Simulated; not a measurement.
# A computed series for PbS: alloy series

Start from PbS in the rock salt structure (space group Fm-3m, No. 225).

```
CELL_PARAMETERS angstrom
      0.00000     2.95134     2.95134
      2.95134     0.00000     2.95134
      2.95134     2.95134     0.00000
ATOMIC_POSITIONS crystal
  S  0.00000 0.00000 0.00000
  Pb 0.50000 0.50000 0.50000
```

The other end (x = 1) is PtS in the rock salt structure (space group Fm-3m, No. 225; a hypothetical phase, not in the database extracts checked): 15.40 Å³/atom, gap zero; this end may not be an ambient phase.

Pt replaces a fraction x of Pb; each row is one arrangement (x, atoms in the cell, starting space group or random), fully relaxed.

Computed with PBEsol (PAW, scalar-relativistic without spin-orbit coupling).

Notes on the quantities. mixing energy: to 0.01 eV only: unlike meshes or grids; against an end that may be hypothetical.

```tsv
variant	mixing energy	volume per atom
base	–	25.71 Å³
x(Pt) = 0.25, 8 atoms, C2/m	+0.07 eV/atom	22.35 Å³
x(Pt) = 0.25, 8 atoms, I4/mmm	+0.13 eV/atom	22.85 Å³
x(Pt) = 0.333, 6 atoms, I4/mmm	+0.09 eV/atom	21.65 Å³
x(Pt) = 0.5, 4 atoms, R-3m	-0.01 eV/atom	20.48 Å³
x(Pt) = 0.5, 8 atoms, C2/m	+0.05 eV/atom	20.30 Å³
```

These are small ordered cells, not random alloys; other orderings at the same x differ. With Pb present, leaving out spin-orbit coupling can change the band edges. Whether these cells are dynamically stable was not tested. The final runs are not spin-polarised. PtPb3S4 and PtPbS2 have a high density of states at the Fermi level and may be magnetic at this level. Under x(Pt) = 0.5, 4 atoms, R-3m and x(Pt) = 0.5, 8 atoms, C2/m the cell changed shape so far that it is another structure. The zero or small gap of PbS can change with the level of theory.
